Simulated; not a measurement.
Start of a relaxation of fcc Al (0 0 1) on ceria (0 0 1) (film strained to the substrate, faces as cut), prepared with a machine-learned potential:

```xyz
28
Lattice="3.8640 0.0000 0.0043 0.0000 3.8640 -0.0033 -0.6115 -1.6343 29.6561" Properties=species:S:1:pos:R:3 pbc="T T T"
Ce     0.0565    -0.0217     4.2279
Ce     2.0185     1.8958     1.5803
Ce     0.0334    -0.0087     9.6263
Ce     1.9700     1.9201     6.9277
Ce     0.0600    -0.0098    14.9779
Ce     1.9768     1.9223    12.3255
O      1.9982    -0.0313     2.6952
O      0.0708     1.9033     2.6883
O      1.9610    -0.0085     8.2798
O      0.0292     1.9237     8.2726
O      0.0473     1.9143     5.4896
O      1.9825    -0.0161     5.4962
O      1.9859    -0.0099    13.8568
O      0.0505     1.9217    13.8525
O      0.0416     1.9226    11.0559
O      1.9707    -0.0099    11.0617
Al     0.3037    -0.0159    19.8145
Al     2.2392     1.9160    19.8334
Al     2.1920    -0.0152    17.7030
Al     0.2725     1.9172    17.6798
Al     0.3312    -0.0178    24.1233
Al     2.2642     1.9132    24.2159
Al     2.2677    -0.0174    21.9876
Al     0.3355     1.9148    21.9734
Al     0.2133     0.0205    28.4025
Al     2.1888     1.9704    28.5388
Al     2.2087    -0.0064    26.3314
Al     0.2913     1.9248    26.3396
```

Calculation: PBE (plane waves to 420 eV, PAW). Spin–orbit coupling is left out; the runs are not spin-polarised; cerium has no Hubbard term. Its k-point mesh 8×8×1, Fermi–Dirac width 0.05 eV.

Held fixed: cell quantities a, b, gamma; free forces relaxed under 0.04 eV/Å.

Problem. What does it relax into, and how much energy is released?

Solution. The energy falls by 0.211 eV, and the end has space group P-1.

```xyz
28
Lattice="3.8638 0.0001 0.0402 0.0001 3.8639 -0.0202 -0.3360 -1.7645 29.4797" Properties=species:S:1:pos:R:3 pbc="T T T"
Ce     0.4067    -0.1339     4.1735
Ce     2.3672     1.7835     1.5298
Ce     0.3469    -0.1041     9.5692
Ce     2.3090     1.8130     6.8783
Ce     0.2877    -0.0749    14.9175
Ce     2.2491     1.8426    12.2740
O      2.3554    -0.1425     2.6464
O      0.4236     1.7895     2.6171
O      2.2939    -0.1116     8.2387
O      0.3623     1.8204     8.2089
O      0.3929     1.8049     5.4313
O      2.3250    -0.1269     5.4609
O      2.2315    -0.0808    13.8303
O      0.2999     1.8512    13.8007
O      0.3309     1.8357    10.9866
O      2.2631    -0.0961    11.0163
Al     0.2299    -0.0468    19.8036
Al     2.1623     1.8851    19.7828
Al     2.1852    -0.0582    17.6949
Al     0.2528     1.8736    17.6731
Al     0.1831    -0.0234    23.9989
Al     2.1149     1.9086    23.9996
Al     2.1377    -0.0348    21.9274
Al     0.2057     1.8971    21.9062
Al     0.1329     0.0012    28.2315
Al     2.0654     1.9334    28.2332
Al     2.0901    -0.0110    26.1226
Al     0.1577     1.9210    26.1233
```
